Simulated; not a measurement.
Band offsets of InP less GaAs at a (111) junction, both in the zinc blende type on the lattice of GaAs, plain interfaces, from a 3/12 superlattice relaxed at PBE. Every level ran on that geometry; hybrids on coarser meshes.

Levels used, each named beside its values: PBE (plane waves to 420 eV, PAW); r2SCAN (plane waves to 500 eV, PAW); HSE06 (plane waves to 420 eV, PAW); HSE06 with spin-orbit coupling (plane waves to 420 eV, PAW). Geometries and values that name no level are of the first. Values not marked SOC have no spin–orbit coupling; PBE gaps are too small against experiment. Its k-point mesh 9×9×1, Fermi–Dirac width 0.01 eV. HSE06 ran on meshes of its own (6×6×2, 6×6×1); its edges and gaps are taken over the mesh and over extra points off it, mostly where PBE has its edges.

```json
[
 {"level": "r2SCAN", "valence offset (eV)": "-0.04", "conduction offset (eV)": "+0.25", "alignment": "–"},
 {"level": "HSE06", "valence offset (eV)": "[?]", "conduction offset (eV)": "[?]", "alignment": "–"},
 {"level": "HSE06+SOC", "valence offset (eV)": "[?]", "conduction offset (eV)": "[?]", "alignment": "–"}
]
```

Question: Complete the blanks.

Answer: 
- HSE06, valence offset (eV): -0.08
- HSE06, conduction offset (eV): +0.17
- HSE06+SOC, valence offset (eV): -0.16
- HSE06+SOC, conduction offset (eV): +0.17
